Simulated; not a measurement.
CsPbCl3: energy against volume

CsPbCl3 (cubic perovskite, Pm-3m, 37.737 Å³/atom and stress up to 0.01 GPa in the relaxed cell, cube axes along x, y and z) under an equal strain ε along all three axes. PBE in a plane-wave DFT program (PAW, default set), 420 eV, 6×6×6 Γ-centred mesh, Fermi-Dirac smearing 0.05 eV; ions are relaxed, or left where forces stay under 0.02 eV/Å, within the symmetry of each cell. Against the start cell, which lies near the measured one, the relaxed cell differs by 6.9 % in volume; the values below rest on it.

Here V stands for volume and E for E less E0.

```csv
volume (Å³/atom),E less E0 (meV/atom),pressure (GPa)
34.442,?,?
35.736,8.01,1.35
36.395,3.48,0.86
37.062,0.85,0.41
37.737,0.00,0.00
38.420,0.82,-0.38
39.112,3.19,-0.72
39.812,7.02,-1.03
```

**Question.** Using the third-order Birch-Murnaghan form, a cubic in V^(-2/3), estimate the missing E at V = 34.442 from the other rows, showing the fit.

**Answer.** With u = V^(-2/3) - 0.0889, the rows have u = 0.0032714, 0.0021554, 0.0010596, -0.0000164, -0.0010729, -0.0021119, -0.0031323. Least squares gives E = 0.002 + 21.8·u + 731713·u² + 3033426·u³. Residuals (row less fit): 0.000, 0.001, 0.000, -0.002, 0.003, -0.001, 0.000; standard error 0.002 (degrees of freedom: 3). Its minimum lies at u = -0.0000149, so V0 = (0.0888851)^(-3/2) = 37.74. There d²E/du² = 1463000 and d³E/du³ = 1.820e7, so B0 = (4/9) × 37.74^(-7/3) × 1463000 × 0.160218 = 21.8 GPa (the last factor turns the table's units into GPa). At the withheld row, u = 0.0055658, so E = 0.002 + 21.8 × 0.0055658 + 731713 × 0.0055658² + 3033426 × 0.0055658³ = 23.313 meV/atom. The calculation gives 23.29 meV/atom, 0.023 meV/atom below the prediction (0.1 % of the range of E in the table). The row lies outside the fitted rows, so this is an extrapolation. The scatter of the fitted rows lies at the last printed digit.

The primitive cell can neither tilt nor turn polar against its symmetry, as such crystals can under strain. Spin-orbit coupling is left out, which can shift these values for the heavy elements here. Other structures, which can take over under pressure, weren't tried. The same form fitted to the pressure column gives B0' = 4.7. CsPbCl3 is here the ideal cubic form; the compound distorts at low or room temperature. Rows are the converged runs of the series near zero and its far end; series whose fitted rows scatter by over a few per cent of the range, as at a crossing or softening among them, aren't shown in this form.
